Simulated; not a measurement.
A short convergence ladder for MnB2 (P6/mmm, 3 atoms in the cell)

```
MnB2
1.0
    2.98059     0.00000     0.00000
   -1.49030     2.58127     0.00000
    0.00000     0.00000     3.08894
Mn B
1 2
Cartesian
  0.00000   0.00000   0.00000
  0.00000   1.72085   1.54447
  1.49030   0.86042   1.54447
```
Moments meant for the start (each program seeds them in its own way; μB, in the order of the atoms Mn B B): 4.0 0.0 0.0.

Base method: LDA (PW92), default PAW files made with PBE (plane waves).

Base settings: basis.ecutwfc = 420 eV; kpoints.mp_grid.grid = 13 13 11; hamiltonian.xc = lda; hamiltonian.pseudopotentials = {kind: paw} (the program's default PAW files); magnetization.spin_polarized = true; scf.occupations.method = fermi_dirac; scf.occupations.width = 0.1 eV.

Core times come from one kind of shared machine, to one figure; runs under 30 s give none.

**The force threshold of a relaxation**

On MnB2 (P6mm, 3 atoms in the cell): one atom moved by 0.15 angstrom.

In this ladder: relax = atoms.

The mesh stays at the base's, so the ladder's end is converged at best in this setting alone.

Only quantities that move along the ladder and can be compared are tabulated.

```tsv
relax.f_tol	largest force left (eV/Å)	relaxation steps	core time / last (rough)
0.2 eV/Å	0.0085	3	0.5
0.1 eV/Å	0.0085	4	0.6
0.05 eV/Å	0.0085	4	0.7
0.03 eV/Å	0.0085	4	0.5
0.02 eV/Å	0.0085	4	0.5
0.01 eV/Å	0.0085	4	0.4
0.005 eV/Å	0.0001	5	0.7
0.002 eV/Å	0.0001	5	0.6
0.001 eV/Å	0.0001	6	1
```

Coarsest relax.f_tol that holds the largest force left within 0.005 eV/Å of the last step, with all finer ones: 0.005 eV/Å; the step before is off by 0.0084 eV/Å.

On the base run: the starting cell comes from a database of computed structures (which also holds hypothetical and non-ambient phases and stackings), without a prior relaxation at this level. Its lattice was rescaled by up to half a per cent. With one magnetic atom in the cell only a parallel order is possible. In the base run, with a pressure of about -22 GPa the cell is away from its equilibrium volume at this level.

Keys are those of the program.
